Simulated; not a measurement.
Take CoSi2 (space group Fm-3m, No. 225; a = 5.360 Å; non-magnetic) as the base. Axes: x, y, z lie along the cube axes.

Level of theory: PBE/PAW, no SOC, earlier PAW set.

For the base:

| Property | Result |
|---|---|
| Band gap | zero |
| Shortest interatomic distance | 2.321 Å |

Now apply this change: a free-standing slab of 6 layers (18 atoms, 3 a layer) is cut normal to [111], with 15 Å of vacuum and the in-plane cell held at bulk.

Question: Estimate the effect on the excess energy per area of both faces, band gap and shortest interatomic distance.

Answer: The excess energy per area of both faces (slab less bulk energy over the cell's area: twice a surface energy) amounts to 2.9 J/m² (uncertain by up to 0.2 J/m²); the band gap stays zero; the shortest interatomic distance drops by 0.032 Å, from 2.321 Å to 2.289 Å.

The excess energy carries the mismatch between the slab's and the bulk's meshes. No phonon test of stability was made. Seeded moments were not kept for the base. The final runs are not spin-polarised. An odd electron count without spin: CoSi2.
